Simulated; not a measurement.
Reference: GaN (F-43m), r2SCAN with spin-orbit coupling, rigid bands (plane waves, PAW); axes and stresses refer to this cell.

```
GaN
1.0
    0.00000     2.24906     2.24906
    2.24906     0.00000     2.24906
    2.24906     2.24906     0.00000
Ga N
1 1
Direct
  0.00000   0.00000   0.00000
  0.25000   0.25000   0.25000
```

- band gap = 2.17 eV
- hole conductivity mass = 0.96 mₑ
- Seebeck coefficient, p-type 1e19 cm⁻³ = 434 μV/K

Change: biaxial stress in (111) of 12 GPa (compression positive). What happens to band gap, hole conductivity mass, Seebeck coefficient, p-type 1e19 cm⁻³?

band gap goes up to 2.29 eV; hole conductivity mass drops to 0.80 mₑ; Seebeck coefficient, p-type 1e19 cm⁻³ drops to 383 μV/K.

Change: hydrostatic pressure of -12 GPa (compression positive). What happens to band gap, hole conductivity mass, Seebeck coefficient, p-type 1e19 cm⁻³?

band gap decreases to 1.66 eV; hole conductivity mass goes up to 1.00 mₑ; Seebeck coefficient, p-type 1e19 cm⁻³ moves little, to 439 μV/K.

Change: hydrostatic pressure of 16 GPa (compression positive). What happens to band gap, hole conductivity mass, Seebeck coefficient, p-type 1e19 cm⁻³?

band gap grows to 2.65 eV; hole conductivity mass decreases to 0.92 mₑ; Seebeck coefficient, p-type 1e19 cm⁻³ moves little, to 429 μV/K.

Change: hydrostatic pressure of 24 GPa (compression positive). What happens to band gap, hole conductivity mass, Seebeck coefficient, p-type 1e19 cm⁻³?

band gap rises to 2.85 eV; hole conductivity mass falls to 0.90 mₑ; Seebeck coefficient, p-type 1e19 cm⁻³ moves little, to 427 μV/K.

Change: uniaxial stress along [001] of 20 GPa (compression positive). What happens to band gap, hole conductivity mass, Seebeck coefficient, p-type 1e19 cm⁻³?

band gap falls to 1.89 eV; hole conductivity mass falls to 0.45 mₑ; Seebeck coefficient, p-type 1e19 cm⁻³ decreases to 237 μV/K.

Change: uniaxial stress along [110] of -12 GPa (compression positive). What happens to band gap, hole conductivity mass, Seebeck coefficient, p-type 1e19 cm⁻³?

band gap shrinks to 1.84 eV; hole conductivity mass shrinks to 0.72 mₑ; Seebeck coefficient, p-type 1e19 cm⁻³ falls to 310 μV/K.

Masses are for dilute carriers at 300 K, harmonic means over directions unless an axis is named. Seebeck coefficients are for the stated density at 300 K, with one relaxation time for all states and whether or not that doping can be reached. Stresses and pressures are the targets of the relaxation.  Cells and atoms were relaxed with PBEsol. The structure type is held under load, also where the real crystal would transform. Under 20 GPa along [001] the cell flattens far beyond linear elasticity: half the cubic edge shrinks from 2.25 to 1.78 Å along the load and grows to 2.44 Å across it, so that row shows a very large strain.

GaN (F-43m) is not the form stable at room temperature and pressure; it is a metastable, high-pressure, high- or low-temperature or hypothetical form.
